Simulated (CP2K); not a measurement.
A zone-centre phonon calculation of BAs (F-43m, 2 atoms in the cell) with CP2K.

Level of theory: PBE, GPW, DZVP-MOLOPT-SR-GTH basis, GTH-PBE potentials (GTH_POTENTIALS) (CP2K 2026.2).

```yaml
crystal:
  lattice:
    - [3.36983, 0.00000, 0.00000]
    - [1.68491, 2.91836, 0.00000]
    - [1.68491, 0.97279, 2.75145]
  atoms:
    - { symbol: B, position: [0.00000, 0.00000, 0.00000] }
    - { symbol: As, position: [0.25000, 0.25000, 0.25000] }
```

Reference input (self-consistent single point, DFT PBE, GPW, DZVP-MOLOPT-SR-GTH basis, GTH-PBE potentials (GTH_POTENTIALS)): CUTOFF = 400 Ry; REL_CUTOFF = 50 Ry; SMEAR/METHOD = FERMI_DIRAC; ELECTRONIC_TEMPERATURE = 232.09 K; KPOINTS/SCHEME = MONKHORST-PACK 4 4 4; GAMMA_CENTERED = T; XC_FUNCTIONAL = PBE; B/BASIS_SET = DZVP-MOLOPT-SR-GTH-q3; B/POTENTIAL = GTH-PBE-q3; As/BASIS_SET = DZVP-MOLOPT-SR-GTH-q5; As/POTENTIAL = GTH-PBE-q5; METHOD = GPW. This run's input differs from it in these lines:

```diff
@@ -2,3 +2,3 @@
   PROJECT calc
-  RUN_TYPE ENERGY_FORCE
+  RUN_TYPE VIBRATIONAL_ANALYSIS
   PRINT_LEVEL LOW
@@ -7,3 +7,2 @@
   METHOD Quickstep
-  STRESS_TENSOR ANALYTICAL
   &DFT
@@ -14,2 +13,3 @@
       EPS_DEFAULT 1E-10
+      EXTRAPOLATION USE_GUESS
     &END QS
@@ -22,3 +22,3 @@
       SCF_GUESS ATOMIC
-      EPS_SCF 1E-6
+      EPS_SCF 1E-8
       MAX_SCF 100
@@ -34,10 +34,5 @@
       &END MIXING
-      &SMEAR ON
-        METHOD FERMI_DIRAC
-        ELECTRONIC_TEMPERATURE [K] 232.09
-      &END SMEAR
     &END SCF
     &KPOINTS
-      SCHEME MONKHORST-PACK 4 4 4
-      GAMMA_CENTERED T
+      SCHEME MONKHORST-PACK 11 11 11
     &END KPOINTS
@@ -48,12 +43,2 @@
     &PRINT
-      &MO
-        EIGENVALUES T
-        OCCUPATION_NUMBERS T
-        NDIGITS 8
-        FILENAME mo
-        &EACH
-          QS_SCF 0
-        &END EACH
-        ADD_LAST NUMERIC
-      &END MO
       &MULLIKEN OFF
@@ -85,6 +70,13 @@
     &END FORCES
-    &STRESS_TENSOR ON
-    &END STRESS_TENSOR
   &END PRINT
 &END FORCE_EVAL
+&VIBRATIONAL_ANALYSIS
+  DX 0.01
+  FULLY_PERIODIC T
+  NPROC_REP 1
+  &PRINT
+    &PROGRAM_RUN_INFO ON
+    &END PROGRAM_RUN_INFO
+  &END PRINT
+&END VIBRATIONAL_ANALYSIS
```

Output, abridged:

```
 GLOBAL| Method name                                                        CP2K
 GLOBAL| Project name                                                       calc
 GLOBAL| Run type                                           VIBRATIONAL_ANALYSIS

 TOTAL NUMBERS AND MAXIMUM NUMBERS

  Total number of            - Atomic kinds:                                   2
   [... lines left out ...]
     4 As  -3.436748E+00 -1.471245E-06 -1.040303E-06  1.305383E+00 -1.057998E-06
     5 As  -1.471364E-06 -3.436750E+00  2.187290E-06  2.333524E-07  1.305375E+00
     6 As  -1.040410E-06  5.489353E-05 -3.436787E+00  1.650003E-07 -4.149263E-05

                   6
     1 B   -9.821645E-07
     2 B   -1.031342E-06
     3 B   -3.424864E+00
     4 As  -1.149177E-06
     5 As  -1.721261E-06
     6 As   1.305395E+00

 VIB| Cartesian Low frequencies ---
 VIB|  9.5383813E-03  9.5623589E-03  9.5717888E-03  1.0357120E+01  1.0357131E+01
 VIB|  1.0357240E+01

 VIB| Eigenvectors before removal of rotations and translations

                   1             2             3             4             5
     1 B    4.310722E-03  3.462825E-01 -7.279688E-02 -8.035401E-01 -4.783836E-01
     2 B    2.811074E-01  4.086638E-02  2.110409E-01  4.646448E-01 -7.869464E-01
     3 B   -2.149207E-01  6.039739E-02  2.745740E-01  1.148873E-01 -1.632031E-01
     4 As   1.139318E-02  9.152173E-01 -1.924004E-01  3.040282E-01  1.810016E-01
     5 As   7.429618E-01  1.080086E-01  5.577743E-01 -1.758030E-01  2.977491E-01
     6 As  -5.680203E-01  1.596306E-01  7.257006E-01 -4.346942E-02  6.175049E-02

                   6
     1 B    1.558733E-02
     2 B   -1.989746E-01
     3 B    9.137483E-01
     4 As  -5.897595E-03
     5 As   7.528908E-02
     6 As  -3.457266E-01

 VIB| Frequencies after removal of the rotations and translations

 VIB| Internal  Low frequencies ---
 VIB|  1.0357102E+01  1.0357113E+01  1.0357223E+01

 VIB|                        NORMAL MODES - CARTESIAN DISPLACEMENTS
 VIB|
 VIB|                         1                    2                    3
 VIB|Frequency (cm^-1)  7.0632318000E+02    7.0632354685E+02    7.0632728242E+02
 VIB|Red.Masses (a.u.)  1.2118668210E+01    1.2118668210E+01    1.2118668210E+01
 VIB|Frc consts (a.u.)  2.2879854503E-01    2.2879878270E-01    2.2880120283E-01
  ATOM  EL               X     Y     Z       X     Y     Z       X     Y     Z
     1  B               0.85 -0.49 -0.12    0.51  0.83  0.17    0.02 -0.21  0.97
     2  As             -0.12  0.07  0.02   -0.07 -0.12 -0.02   -0.00  0.03 -0.14
```

The run converged in 17 iterations. 

Summary of the result:
```
Item                                                             Result
--------------------------------------------------------  -------------
Zone-centre frequencies (cm⁻¹; negative means imaginary)  706, 706, 706
```

The starting cell has typed, rounded lattice constants, without a prior relaxation at this level. Its lattice was rescaled by up to half a per cent. Values carry the incompleteness of an atom-centred basis.

Cost on one core of a shared machine: roughly 8 min.
